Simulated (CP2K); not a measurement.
# Several settings converged on the (001) slab of KCl (cut from a parent of space group no. 225; 4 atoms in the cell)

```yaml
crystal:
  lattice:
    - [4.43436, 0.00000, 0.00000]
    - [-4.43436, 4.43436, 0.00000]
    - [0.00000, 0.00000, 17.13550]
  atoms:
    - { symbol: Cl, position: [0.00000, 0.50000, 0.59149] }
    - { symbol: Cl, position: [0.00000, 0.00000, 0.40851] }
    - { symbol: K, position: [0.00000, 0.00000, 0.59149] }
    - { symbol: K, position: [0.00000, 0.50000, 0.40851] }
```

Base method: PBE, GPW, DZVP-MOLOPT-SR-GTH basis, GTH-PBE potentials (GTH_POTENTIALS) (CP2K).

Base settings: CUTOFF = 500 Ry; REL_CUTOFF = 40 Ry; SMEAR/METHOD = FERMI_DIRAC; ELECTRONIC_TEMPERATURE = 232.09 K; KPOINTS/SCHEME = MONKHORST-PACK 4 4 1; GAMMA_CENTERED = T; XC_FUNCTIONAL = PBE; Cl/BASIS_SET = DZVP-MOLOPT-SR-GTH-q7; Cl/POTENTIAL = GTH-PBE-q7; K/BASIS_SET = DZVP-MOLOPT-SR-GTH-q9.

**The vacuum**

The mesh stays at the base's, so the ladder's end is converged at best in this setting alone.

Only quantities that move along the ladder and can be compared are tabulated; forces are left out, as grid noise moves with the cell.

| vacuum between outermost atoms (Å) | free energy less the last step's (meV/atom) | gap on the mesh (eV) |
|---|---|---|
| 3.0 | 90.96 | 5.212 |
| 4.0 | 0.96 | 4.744 |
| 5.0 | -0.96 | 4.512 |
| 6.0 | -0.19 | 4.489 |
| 7.0 | 0.14 | 4.576 |
| 8.0 | 0.05 | 4.693 |
| 10.0 | -0.03 | 4.864 |
| 12.0 | 0.02 | 4.908 |
| 14.0 | 0.01 | 4.913 |
| 17.0 | 0.02 | 4.913 |
| 20.0 | 0.01 | 4.914 |
| 25.0 | 0.00 | 4.914 |
| 30.0 | 0.00 | 4.914 |

Smallest vacuum between outermost atoms (Å) that holds the gap on the mesh within 0.02 eV of the last step, with all finer ones: 12.0; the step before is off by 0.050 eV.

Smallest vacuum between outermost atoms (Å) that holds the free energy within 5 meV/atom of the last step, with all finer ones: 4.0; the step before is off by 91 meV/atom.

**The k-point mesh**

Moved along: GAMMA_CENTERED.

Only quantities that move along the ladder and can be compared are tabulated.

| KPOINTS/SCHEME | free energy less the last step's (meV/atom) | largest difference of a force vector from the last step's (eV/Å) | gap on the mesh (eV) |
|---|---|---|---|
| MONKHORST-PACK 2 2 1 | 16.52 | 0.010 | 4.885 |
| MONKHORST-PACK 3 3 1 | 0.67 | 0.000 | 4.912 |
| MONKHORST-PACK 4 4 1 | 0.05 | 0.000 | 4.913 |
| MONKHORST-PACK 5 5 1 | 0.00 | 0.000 | 4.913 |
| MONKHORST-PACK 6 6 1 | 0.00 | 0.000 | 4.913 |
| MONKHORST-PACK 7 7 1 | 0.00 | 0.000 | 4.913 |
| MONKHORST-PACK 8 8 1 | 0.00 | 0.000 | 4.913 |
| MONKHORST-PACK 9 9 1 | 0.00 | 0.000 | 4.913 |
| MONKHORST-PACK 10 10 1 | 0.00 | 0.000 | 4.913 |
| MONKHORST-PACK 12 12 1 | 0.00 | 0.000 | 4.913 |
| MONKHORST-PACK 14 14 1 | 0.00 | 0.000 | 4.913 |
| MONKHORST-PACK 17 17 1 | 0.00 | 0.000 | 4.913 |
| MONKHORST-PACK 20 20 1 | 0.00 | 0.000 | 4.913 |

Coarsest KPOINTS/SCHEME that holds the forces within 0.005 eV/Å of the last step, with all finer ones: MONKHORST-PACK 3 3 1; the step before is off by 0.010 eV/Å.

Coarsest KPOINTS/SCHEME that holds the free energy within 2 meV/atom of the last step, with all finer ones: MONKHORST-PACK 3 3 1; the step before is off by 17 meV/atom.

**The depth of the slab**

The mesh stays at the base's, so the ladder's end is converged at best in this setting alone.

Only quantities that move along the ladder and can be compared are tabulated; forces are left out, as grid noise moves with the cell.

```csv
atoms,gap on the mesh (eV)
4,4.913
8,5.003
12,5.041
16,5.059
20,5.068
```

Smallest size that holds the gap on the mesh within 0.02 eV of the last step, with all finer ones: 16; the step before is off by 0.026 eV.

On the base run: the starting cell has typed, rounded lattice constants, without a prior relaxation at this level. The slab is cut from that crystal, and its faces are unrelaxed. Its lattice was rescaled by up to half a per cent. Spin polarisation is off, though cut faces can carry moments; a gap of a slab can lie between surface states. Values carry the incompleteness of an atom-centred basis.

Left out of this page: 1 run of the series outside the window shown, repeating another row's setting, or not comparable.
